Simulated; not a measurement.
```yaml
crystal:
  lattice:
    - [7.73808, 0.00000, 0.00000]
    - [0.00000, 10.93470, 0.00000]
    - [0.00000, 0.00000, 31.82040]
  atoms:
    - { symbol: Si, position: [0.99965, 0.00247, 0.99861] }
    - { symbol: Si, position: [0.99998, 0.50077, 0.99858] }
    - { symbol: Si, position: [0.50046, 0.00010, 0.99700] }
    - { symbol: Si, position: [0.50006, 0.50036, 0.99914] }
    - { symbol: Si, position: [0.25063, 0.12481, 0.99703] }
    - { symbol: Si, position: [0.25050, 0.62342, 0.99887] }
    - { symbol: Si, position: [0.74943, 0.12501, 0.99753] }
    - { symbol: Si, position: [0.74954, 0.62353, 0.99816] }
    - { symbol: Si, position: [0.25034, 0.24973, 0.05811] }
    - { symbol: Si, position: [0.24999, 0.75063, 0.05879] }
    - { symbol: Si, position: [0.74968, 0.25014, 0.05837] }
    - { symbol: Si, position: [0.75004, 0.75064, 0.05835] }
    - { symbol: Si, position: [0.00011, 0.37430, 0.05872] }
    - { symbol: Si, position: [0.00006, 0.87522, 0.05867] }
    - { symbol: Si, position: [0.49991, 0.37435, 0.05918] }
    - { symbol: Si, position: [0.49997, 0.87516, 0.05802] }
    - { symbol: Si, position: [0.99996, 0.99995, 0.11941] }
    - { symbol: Si, position: [0.00008, 0.50002, 0.11933] }
    - { symbol: Si, position: [0.50007, 0.99996, 0.11898] }
    - { symbol: Si, position: [0.49995, 0.50037, 0.11954] }
    - { symbol: Si, position: [0.24996, 0.12478, 0.11903] }
    - { symbol: Si, position: [0.24992, 0.62518, 0.11943] }
    - { symbol: Si, position: [0.75006, 0.12481, 0.11911] }
    - { symbol: Si, position: [0.75011, 0.62516, 0.11918] }
    - { symbol: Si, position: [0.25008, 0.25001, 0.17991] }
    - { symbol: Si, position: [0.24997, 0.75012, 0.18013] }
    - { symbol: Si, position: [0.74994, 0.25001, 0.17991] }
    - { symbol: Si, position: [0.75005, 0.74993, 0.18011] }
    - { symbol: Si, position: [0.99997, 0.37497, 0.18005] }
    - { symbol: Si, position: [0.99995, 0.87496, 0.18013] }
    - { symbol: Si, position: [0.50006, 0.37503, 0.18012] }
    - { symbol: Si, position: [0.50007, 0.87498, 0.17991] }
    - { symbol: Si, position: [0.99994, 0.00018, 0.24078] }
    - { symbol: Si, position: [0.00006, 0.49993, 0.24082] }
    - { symbol: Si, position: [0.50008, 0.99999, 0.24080] }
    - { symbol: Si, position: [0.49997, 0.49993, 0.24081] }
    - { symbol: Si, position: [0.25007, 0.12500, 0.24081] }
    - { symbol: Si, position: [0.25006, 0.62491, 0.24079] }
    - { symbol: Si, position: [0.74995, 0.12507, 0.24075] }
    - { symbol: Si, position: [0.74997, 0.62493, 0.24100] }
    - { symbol: Si, position: [0.25006, 0.24965, 0.30180] }
    - { symbol: Si, position: [0.24996, 0.75024, 0.30143] }
    - { symbol: Si, position: [0.74996, 0.25002, 0.30158] }
    - { symbol: Si, position: [0.75007, 0.75024, 0.30185] }
    - { symbol: Si, position: [0.00011, 0.37472, 0.30153] }
    - { symbol: Si, position: [0.00005, 0.87507, 0.30147] }
    - { symbol: Si, position: [0.49991, 0.37475, 0.30144] }
    - { symbol: Si, position: [0.49997, 0.87507, 0.30172] }
    - { symbol: Si, position: [0.99966, 0.00005, 0.36217] }
    - { symbol: Si, position: [0.00005, 0.50035, 0.36210] }
    - { symbol: Si, position: [0.50036, 0.00008, 0.36263] }
    - { symbol: Si, position: [0.49998, 0.50073, 0.36183] }
    - { symbol: Si, position: [0.24995, 0.12441, 0.36274] }
    - { symbol: Si, position: [0.24993, 0.62490, 0.36201] }
    - { symbol: Si, position: [0.75006, 0.12450, 0.36228] }
    - { symbol: Si, position: [0.75010, 0.62481, 0.36265] }
    - { symbol: Si, position: [0.25037, 0.25153, 0.42302] }
    - { symbol: Si, position: [0.25005, 0.75178, 0.42212] }
    - { symbol: Si, position: [0.74963, 0.25115, 0.42249] }
    - { symbol: Si, position: [0.74996, 0.74933, 0.42373] }
    - { symbol: Si, position: [0.99954, 0.37407, 0.42235] }
    - { symbol: Si, position: [0.99932, 0.87363, 0.42236] }
    - { symbol: Si, position: [0.50044, 0.37417, 0.42182] }
    - { symbol: Si, position: [0.50067, 0.87378, 0.42310] }
    - { symbol: Ge, position: [0.99972, 0.99769, 0.48486] }
    - { symbol: Ge, position: [0.99619, 0.49811, 0.48497] }
    - { symbol: Ge, position: [0.50041, 0.99505, 0.48666] }
    - { symbol: Ge, position: [0.50383, 0.49763, 0.48436] }
    - { symbol: Ge, position: [0.25090, 0.13032, 0.48661] }
    - { symbol: Ge, position: [0.25051, 0.62875, 0.48475] }
    - { symbol: Ge, position: [0.74919, 0.13045, 0.48606] }
    - { symbol: Si, position: [0.74948, 0.62817, 0.48546] }
    - { symbol: Si, position: [0.25036, 0.24912, 0.55043] }
    - { symbol: Ge, position: [0.25376, 0.74994, 0.54974] }
    - { symbol: Si, position: [0.74962, 0.24769, 0.55015] }
    - { symbol: Ge, position: [0.74608, 0.74451, 0.55022] }
    - { symbol: Ge, position: [0.99889, 0.37454, 0.54983] }
    - { symbol: Ge, position: [0.99811, 0.87709, 0.54979] }
    - { symbol: Ge, position: [0.50107, 0.37463, 0.54922] }
    - { symbol: Si, position: [0.50182, 0.87645, 0.55056] }
    - { symbol: Ge, position: [0.99929, 0.00040, 0.61407] }
    - { symbol: Ge, position: [0.99617, 0.49877, 0.61429] }
    - { symbol: Ge, position: [0.50080, 0.99491, 0.61460] }
    - { symbol: Ge, position: [0.50385, 0.49706, 0.61396] }
    - { symbol: Ge, position: [0.25199, 0.13069, 0.61453] }
    - { symbol: Ge, position: [0.25123, 0.62709, 0.61416] }
    - { symbol: Ge, position: [0.74806, 0.13113, 0.61444] }
    - { symbol: Si, position: [0.74874, 0.62643, 0.61441] }
    - { symbol: Si, position: [0.25067, 0.24852, 0.67872] }
    - { symbol: Ge, position: [0.25383, 0.75043, 0.67851] }
    - { symbol: Si, position: [0.74925, 0.24764, 0.67872] }
    - { symbol: Ge, position: [0.74598, 0.74523, 0.67851] }
    - { symbol: Ge, position: [0.99909, 0.37366, 0.67859] }
    - { symbol: Ge, position: [0.99824, 0.87745, 0.67844] }
    - { symbol: Ge, position: [0.50080, 0.37396, 0.67850] }
    - { symbol: Si, position: [0.50169, 0.87687, 0.67874] }
    - { symbol: Ge, position: [0.99928, 0.99991, 0.74291] }
    - { symbol: Ge, position: [0.99616, 0.49872, 0.74289] }
    - { symbol: Ge, position: [0.50083, 0.99488, 0.74291] }
    - { symbol: Ge, position: [0.50378, 0.49764, 0.74289] }
    - { symbol: Ge, position: [0.25177, 0.13033, 0.74287] }
    - { symbol: Ge, position: [0.25093, 0.62741, 0.74293] }
    - { symbol: Ge, position: [0.74831, 0.13080, 0.74296] }
    - { symbol: Si, position: [0.74895, 0.62668, 0.74266] }
    - { symbol: Si, position: [0.25068, 0.24904, 0.80690] }
    - { symbol: Ge, position: [0.25385, 0.75025, 0.80737] }
    - { symbol: Si, position: [0.74927, 0.24764, 0.80719] }
    - { symbol: Ge, position: [0.74592, 0.74469, 0.80687] }
    - { symbol: Ge, position: [0.99889, 0.37397, 0.80726] }
    - { symbol: Ge, position: [0.99804, 0.87711, 0.80730] }
    - { symbol: Ge, position: [0.50104, 0.37426, 0.80735] }
    - { symbol: Si, position: [0.50183, 0.87662, 0.80702] }
    - { symbol: Ge, position: [0.99967, 0.00021, 0.87161] }
    - { symbol: Ge, position: [0.99625, 0.49845, 0.87173] }
    - { symbol: Ge, position: [0.50041, 0.99488, 0.87112] }
    - { symbol: Ge, position: [0.50377, 0.49669, 0.87207] }
    - { symbol: Ge, position: [0.25192, 0.13094, 0.87095] }
    - { symbol: Ge, position: [0.25127, 0.62729, 0.87184] }
    - { symbol: Ge, position: [0.74814, 0.13110, 0.87149] }
    - { symbol: Si, position: [0.74870, 0.62654, 0.87110] }
    - { symbol: Si, position: [0.25030, 0.24696, 0.93561] }
    - { symbol: Ge, position: [0.25388, 0.74884, 0.93667] }
    - { symbol: Si, position: [0.74969, 0.24654, 0.93615] }
    - { symbol: Ge, position: [0.74610, 0.74615, 0.93489] }
    - { symbol: Ge, position: [0.99954, 0.37440, 0.93642] }
    - { symbol: Ge, position: [0.99910, 0.87841, 0.93629] }
    - { symbol: Ge, position: [0.50043, 0.37437, 0.93702] }
    - { symbol: Si, position: [0.50088, 0.87801, 0.93557] }
```

All values below come from PBE (plane waves to 420 eV, PAW). Scalar-relativistic, without spin–orbit coupling; PBE gaps are too small against experiment. Its k-point mesh 4×3×1, Fermi–Dirac width 0.01 eV.

Q: This cell holds two materials in layers. Name them, and give its gap.

A: A (110) superlattice of 8 layers of Si and 8 of Si0.25Ge0.75 (both in the zinc blende type), in-plane lattice that of Si; the cell holds Si80Ge48 (the alloy is one fixed pattern in a 16-atom cell, repeated, and so ordered).
```
Property                                                                                                              Result
------------------------------------------------------------------  --------------------------------------------------------
PBE gap of the superlattice over the mesh and listed points off it  under 0.05 eV, a closing that PBE's small gaps can cause
```
